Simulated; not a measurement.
System: CsCl-type TlI (high-temperature phase). Method: HSE06 (plane waves, PAW).

Run with plane-wave cutoff 500 eV, 6×6×6 k mesh, gaussian smearing 0.02 eV, scalar-relativistic PAW data made under PBE.

Computed at the level's own relaxed cell.

### Question
What does this level give for the equilibrium volume per atom, equilibrium lattice constant a and band gap?

### Answer

- equilibrium volume per atom = 38.85 Å³/atom
- equilibrium lattice constant a = 4.267 Å
- band gap = 2.44 eV (on the SCF k mesh)

Note: the volume lies 5 % above that of the published cell.

Spin–orbit coupling is not included; with these elements it can move the gap by several tenths of an eV or more.

Static lattice: no zero-point or thermal effects.

Computing time: around 5 core-minutes (rough).
